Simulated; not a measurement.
# (Hf,Y)(O,F)O: HfYFO3

A 24-atom cell of (Hf,Y)(O,F)O started in the polar orthorhombic (Pca2_1) structure, site fractions Hf 0.500, Y 0.500, O 0.500, F 0.500, short-range order -0.50 among the nearest mixed sites of the first mixed sublattice (0 is random, a negative value favours unlike neighbours), space group Pc at the end, its cell sheared by up to 5° against the end member's.

Levels used, each named beside its values: PBE (plane waves to 420 eV, PAW); PBE with spin-orbit coupling (plane waves to 420 eV, PAW); HSE06 (plane waves to 420 eV, PAW). Geometries and values that name no level are of the first. Values not marked SOC have no spin–orbit coupling; PBE gaps are too small against experiment. Its k-point mesh 4×4×4, Fermi–Dirac width 0.01 eV. HSE06 ran on meshes of its own (3×3×3); its edges and gaps are taken over the mesh and over extra points off it, mostly where PBE has its edges.

| Item | Result |
|---|---|
| volume per atom | 13.08 Å³ |
| O–Y bonds (within 1.22 times the sum of covalent radii) | 2.377 Å on average, from 2.257 to 2.648 (24) |
| Hf–O bonds (within 1.22 times the sum of covalent radii) | 2.095 Å on average, from 1.988 to 2.234 (20) |
| F–Y bonds (within 1.22 times the sum of covalent radii) | 2.413 Å on average, from 2.389 to 2.437 (8) |
| F–Hf bonds (within 1.22 times the sum of covalent radii) | 2.137 Å on average, from 2.137 to 2.137 (4) |
| check of the structure type | not passed: over a tenth of the atoms count other neighbours than the ideal type within 1.2 times their shortest bond (scaled by covalent radii), so no mixing enthalpy is given |
| PBE gap over the mesh and listed points off it | 4.74 eV |
| HSE06 gap (3×3×3 mesh) | 6.28 eV |
| PBE+SOC gap over the mesh and listed points off it | 4.74 eV |

```xyz
24
Lattice="0.2699 5.5175 5.2763 0.2699 -5.5175 5.2763 5.4047 -5.5175 0.2835" Properties=species:S:1:pos:R:3 pbc="T T T"
Hf     0.3757    -3.7570     6.2812
Hf     0.3757     1.7605     6.2812
Y      5.5216    -6.8617     4.1016
Y      5.5216    -1.3442     4.1016
Y      2.8193     1.3442     3.9599
Y      2.8193    -4.1733     3.9599
Hf     3.0781    -1.7605     6.4230
Hf     3.0781    -7.2780     6.4230
F      2.2365    -5.9054     7.8289
F      2.2365    -0.3879     7.8289
O      3.8174    -5.8839     5.2132
O      3.8174    -0.3664     5.2132
O      1.1151     0.3664     5.0714
O      1.1151    -5.1511     5.0714
F      4.6690    -5.1296     2.6944
F      4.9388    -5.1296     7.9707
O      4.4603    -2.4322     7.7858
O      4.1904    -2.4322     2.5096
O      1.6177     3.0222     5.1279
O      1.6177    -2.4953     5.1279
O      4.3201    -8.5397     5.2697
O      4.3201    -3.0222     5.2697
O      1.7579    -3.0853     7.6441
O      1.4880    -3.0853     2.3678
```
